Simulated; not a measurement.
Base system: Ru in the hcp (Mg type) structure (space group P6_3/mmc, No. 194; a = 2.691 Å, c = 4.249 Å; relaxed with 0.1 eV smearing). Axes: x lies along a and z along c of the hexagonal cell.

Level of theory: PBEsol, PAW, cutoff 420 eV, without spin-orbit coupling, earlier PAW set.

One change was made to it. Results:

The shortest interatomic distance decreases by 1.8 pm (263.2 pm → 261.4 pm); the pressure (mean of the normal stresses, compression positive) goes from zero to 3.4 GPa.

In every strained cell the atoms were relaxed. Under biaxial strain the cell length along the plane normal was relaxed too; under the other strains the whole cell was held as given, with unlisted strain components at zero.

Q: Which change produced these results?
(A) biaxial strain −3.23 %, plane normal [001]
(B) strain tensor (xx, yy, zz, yz, xz, xy) = (−0.23, −0.37, −0.32, −0.39, −0.30, +1.00) %
(C) uniaxial strain ε_yy = −1.04 %
(D) tensor shear ε_xy = −0.59 %
(E) biaxial strain +4.51 %, plane normal [001]

A: B, strain tensor (xx, yy, zz, yz, xz, xy) = (−0.23, −0.37, −0.32, −0.39, −0.30, +1.00) %. For comparison, the shortest interatomic distance in the other runs: biaxial strain −3.23 %, plane normal [001] gives 260.5 pm; tensor shear ε_xy = −0.59 % gives 263.0 pm; uniaxial strain ε_yy = −1.04 % gives 262.5 pm; biaxial strain +4.51 %, plane normal [001] gives 263.3 pm.

Whether these cells are dynamically stable was not tested. All final runs are without spin polarisation.
